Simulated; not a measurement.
An input for a four-layer indium slab alone, frozen in the geometry it has in a stack with a GaN monolayer (not relaxed on its own, and not a surface of bulk indium):

Input:
```yaml
crystal:
  lattice:
    - [3.207047214, 0.0, 0.0]
    - [-1.603523607, 2.777384359, 0.0]
    - [0.0, 0.0, 29.241]
  atoms:
    - { symbol: In, position: [0.333333333, 0.666666667, 0.413843009] }
    - { symbol: In, position: [0.0, 0.0, 0.511073502] }
    - { symbol: In, position: [0.666666667, 0.333333333, 0.605506791] }
    - { symbol: In, position: [0.333333333, 0.666666667, 0.70267664] }
  symmetry: { detect: true }
basis:
  ecutwfc: 500
  ecutrho_ratio: 4
  xc_grid: 4
kpoints:
  mp_grid: { grid: [15, 15, 1] }
hamiltonian:
  xc: r2scan
  dispersion: none
  pseudopotentials: { kind: paw }
scf:
  n_extra_bands: 16
  occupations: { method: fermi_dirac, width: 0.05 }
  convergence: { dr2_threshold: 0.000000001 }
output:
  eigenvalues: true
efield:
  axis: 3
  dipole_correction: true
```

Level of theory: r2SCAN (plane waves to 500 eV, PAW). Spin–orbit coupling is left out. Its k-point mesh 15×15×1, Fermi–Dirac width 0.05 eV. A dipole correction is on.

### Question
What does the end of the output print (band table and long remarks left out, numbers rounded to eight decimals)?

### Answer
```
SCF converged after 13 iterations
an eigenvalue changed by more than its tolerance at an iteration that met the thresholds in force, so the SCF went on 2 times, its first undamped step at …
Free energy (F): -22446.840956 eV
Harris-Foulkes:  -22446.840956 eV  (|F-HF|=3.71e-10)
Internal energy: -22446.825236 eV  (E = F + TS)
E sigma→0 (E₀):  -22446.833096 eV
Entropy (-TS):   -0.015719 eV (-3.930 meV/atom)
Fermi energy:    1.777019 eV
Dipole field:    D = -0.000008 V/Å  (p = -0.000011 e·Å, saw-weighted, corrected)
Work function:   Φ+ = 3.9049 eV   Φ− = 3.9047 eV
Levels:          The Fermi level and band energies are counted from a zero that moves with the ramp; work functions are not
--- Per-component energies (eV) ---
  E_band       = -562.440960
  E_kinetic    = 965.566124
  E_local      = -56454.116443  (includes V_loc(G=0)·N_el)
  E_nonlocal   = 1466.204718
  E_hartree    = 27546.135705
  E_xc         = -805.981714
  E_vxc        = -430.709262  (∫ρ·V_xc dr)
  E_paw        = -16725.880587  (= ΣΔE_a)
  E_vpaw       = -1232.497293  (= ΣTr[D̂ρ^β])
  E_aug_tail   = 0.000031  (compensation charges beyond the density's cutoff)
  E_vtau       = 30.840971  (kinetic-family band-sum trace: ∫τ·v_τ [+ j·A + Jᵃ·Aᵃ] dr)
  E_efield     = 0.000000  (sawtooth field / dipole correction)
  E_vefield    = 0.000000  (∫n·V_field dr)
  E_ewald      = 21557.384747
  E_core_change = 3.862183  (= ΣΔE_core)
  E_smearing   = -0.015719  (= −TS)
  E_closure    = 0.000000  (closes the sum)
  Σ components = -22446.840956   (vs F -22446.840956, Δ=0.00e0)
```

Cost: around 70 core-seconds (rough).
